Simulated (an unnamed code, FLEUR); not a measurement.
A FLEUR input for a self-consistent single point of SnBi3 (I4/mmm, 4 atoms in the cell) (DFT, PBEsol, all-electron FLAPW (FLEUR), scalar-relativistic valence):

Input of the input generator:

```
scf SnBi3
&input film=f /
-0.3579117043 0.3579117043 0.8624374898
0.3579117043 -0.3579117043 0.8624374898
0.3579117043 0.3579117043 -0.8624374898
12.1625322025
1.0 1.0 1.0

4
50 0.0000000000 0.0000000000 0.0000000000
83 0.5000000000 0.5000000000 0.0000000000
83 0.2500000000 0.7500000000 0.5000000000
83 0.7500000000 0.2500000000 0.5000000000

&comp jspins=1 /
&exco xctyp='PBEs' /
&kpt div1=6 div2=6 div3=6 gamma=t /
&end /
```

```xml
<?xml version="1.0" encoding="UTF-8" standalone="no"?>
<fleurInput fleurInputVersion="0.39">
   <comment>
      scf SnBi3                                                                                           
   </comment>
   <calculationSetup>
      <cutoffs Kmax="3.8" Gmax="13.3" GmaxXC="13.3" numbands="0"/>
      <scfLoop itmax="60" minDistance="0.00001" maxIterBroyd="25" imix="Anderson" alpha="0.05" precondParam="0.0" spinf="2.0"/>
      <coreElectrons ctail="T" frcor="F" kcrel="0" coretail_lmax="0"/>
      <xcFunctional name="PBEs" relativisticCorrections="F"/>
      <magnetism jspins="1"/>
      <soc l_soc="F" theta="0.0" phi="0.0" spav="F"/>
      <expertModes spex="0" secvar="F"/>
      <geometryOptimization l_f="T" forcealpha="1.0" forcemix="BFGS" epsdisp="0.00001" epsforce="0.00001"/>
      <ldaU l_linMix="F" mixParam="0.05" spinf="1.0"/>
   </calculationSetup>
   <cell>
      <bzIntegration valenceElectrons="59.0" mode="hist" fermiSmearingEnergy="0.00367493">
         <kPointListSelection listName="default-1"/>
         <!-- k-points included here -->
         <xi:include xmlns:xi="http://www.w3.org/2001/XInclude" href="kpts.xml"> </xi:include>
      </bzIntegration>
      <!-- symmetry operations included here -->
      <xi:include xmlns:xi="http://www.w3.org/2001/XInclude" href="sym.xml"> </xi:include>
      <bulkLattice scale="1.0">
         <bravaisMatrix>
            <row-1>   -4.3531126292004076     4.3531126292004076    10.4894237423357648</row-1>
            <row-2>    4.3531126292004076    -4.3531126292004076    10.4894237423357648</row-2>
            <row-3>    4.3531126292004076     4.3531126292004076   -10.4894237423357648</row-3>
         </bravaisMatrix>
      </bulkLattice>
   </cell>
   <atomSpecies>
      <species name="Tin (Sn)" element="Sn" atomicNumber="50">
         <mtSphere radius="2.63" gridPoints="925" logIncrement="0.014"/>
         <atomicCutoffs lmax="10" lnonsphr="8"/>
         <electronConfig flipSpins="F">
            <coreConfig>(1s1/2) (2s1/2) (2p1/2) (2p3/2) (3s1/2) (3p1/2) (3p3/2) (4s1/2) (3d3/2) (3d5/2) (4p1/2) (4p3/2)</coreConfig>
            <valenceConfig>(5s1/2) (4d3/2) (4d5/2) (5p1/2) (5p3/2)</valenceConfig>
            <stateOccupation state="(5p1/2)" spinUp="0.3333333333333" spinDown="0.3333333333333"/>
            <stateOccupation state="(5p3/2)" spinUp="0.6666666666667" spinDown="0.6666666666667"/>
         </electronConfig>
         <energyParameters s="5" p="5" d="5" f="4"/>
         <lo type="SCLO" l="2" n="4" eDeriv="0"/>
      </species>
      <species name="Bismuth (Bi)" element="Bi" atomicNumber="83">
         <mtSphere radius="2.63" gridPoints="925" logIncrement="0.015"/>
         <atomicCutoffs lmax="10" lnonsphr="8"/>
         <electronConfig flipSpins="F">
            <coreConfig>(1s1/2) (2s1/2) (2p1/2) (2p3/2) (3s1/2) (3p1/2) (3p3/2) (4s1/2) (3d3/2) (3d5/2) (4p1/2) (4p3/2) (5s1/2) (4d3/2) (4d5/2) (5p1/2) (5p3/2) (4f5/2) (4f7/2)</coreConfig>
            <valenceConfig>(6s1/2) (5d3/2) (5d5/2) (6p1/2) (6p3/2)</valenceConfig>
            <stateOccupation state="(6p1/2)" spinUp="0.5" spinDown="0.5"/>
            <stateOccupation state="(6p3/2)" spinUp="1.0" spinDown="1.0"/>
         </electronConfig>
         <energyParameters s="6" p="6" d="6" f="5"/>
         <lo type="SCLO" l="2" n="5" eDeriv="0"/>
      </species>
   </atomSpecies>
   <atomGroups>
      <atomGroup species="Tin (Sn)">
         <relPos label="                   1">.0000000000 .0000000000 .0000000000</relPos>
         <force calculate="T" relaxXYZ="TTT"/>
      </atomGroup>
      <atomGroup species="Bismuth (Bi)">
         <relPos label="                   2">1.000/2.000 1.000/2.000 .0000000000</relPos>
         <force calculate="T" relaxXYZ="TTT"/>
      </atomGroup>
      <atomGroup species="Bismuth (Bi)">
         <relPos label="                   3">1.000/4.000 -1.000/4.000 1.000/2.000</relPos>
         <relPos label="                   4">-1.000/4.000 1.000/4.000 1.000/2.000</relPos>
         <force calculate="T" relaxXYZ="TTT"/>
      </atomGroup>
   </atomGroups>
   <output dos="F" band="F" slice="F">
      <checks vchk="F" cdinf="F"/>
      <bandDOS minEnergy="-.5*Htr" maxEnergy="0.5*Htr" sigma="0.015" storeEVData="T"/>
      <vacuumDOS vacdos="F" integ="F" star="F" nstars="0" locx1="0.0" locy1="0.0" locx2="0.0" locy2="0.0" nstm="0" tworkf="0.0"/>
      <unfoldingBand unfoldBand="F" supercellX="1" supercellY="1" supercellZ="1"/>
      <plotting iplot="0" polar="F">
         <plot TwoD="T" vec1="  1.0  0.0  0.0" vec2="  0.0  1.0  0.0" vec3="  0.0  0.0  1.0" zero="  0.0  0.0  0.0" file="plot"/>
      </plotting>
      <chargeDensitySlicing numkpt="0" minEigenval="0.0" maxEigenval="0.0" nnne="0" pallst="F"/>
      <specialOutput eonly="F"/>
      <magneticCircularDichroism mcd="F" energyLo="-10.0" energyUp="0.0"/>
   </output>
  <!-- We include the file relax.xml here to enable relaxations (see documentation) -->
  <xi:include xmlns:xi="http://www.w3.org/2001/XInclude" href="relax.xml"> <xi:fallback/> </xi:include>
</fleurInput>
```

**Question.** Give the unnamed-code input for the same structure, mesh, smearing and functional.

**Answer.** One input that does it (others would too):

Unnamed-code input:
```yaml
# SnBi3
crystal:
  lattice:
    - [-2.303568, 2.303568, 5.550764]
    - [2.303568, -2.303568, 5.550764]
    - [2.303568, 2.303568, -5.550764]
  atoms:
    - { symbol: Sn, position: [0.000000, 0.000000, 0.000000] }
    - { symbol: Bi, position: [0.500000, 0.500000, 0.000000] }
    - { symbol: Bi, position: [0.250000, 0.750000, 0.500000] }
    - { symbol: Bi, position: [0.750000, 0.250000, 0.500000] }
kpoints:
  mp_grid: { grid: [6, 6, 6] }
hamiltonian:
  xc: pbesol
  pseudopotentials: { paw: { folder: ./paw }, kind: paw }
scf:
  occupations: { method: fermi_dirac, width: 0.0073 Ry }
output:
  forces: true
  eigenvalues: true
  stress: true
```

Basis settings and potentials, where a program has them, do not carry over. This input uses DFT, PBEsol, plane waves, PAW files made with PBE. The width in Ry is rounded to four decimals.

The starting cell comes from a database of computed structures (which also holds hypothetical and non-ambient phases and stackings), without a prior relaxation at this level. For this run, on top of that: lattice scaled by 0.98.
